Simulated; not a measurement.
For ZrBr3 (P6₃/mcm, No. 193; cell taken from a computed entry), PBEsol (PAW) gives:

- lattice parameter a: 6.909 Å
- c axis length: 6.151 Å

Question: What does r²SCAN+rVV10 (PAW) give for the same quantities?

Answer: 
- lattice constant a: 6.745 Å (decreases by 2.4 %)
- lattice parameter c: 6.198 Å (rises by 0.8 %)

Changes are worked out from the printed values.

Unless a cell is named, each level is at its own relaxed cell (PBEsol 31.79, r²SCAN+rVV10 30.53 Å³/atom).

Caveats: the relaxation could not lower the start's symmetry, so the cell can be a saddle point above a distorted one (PBEsol, r²SCAN+rVV10). The program's density-functional and Hartree–Fock values are scalar-relativistic unless marked +SOC, with PAW data made under PBE.
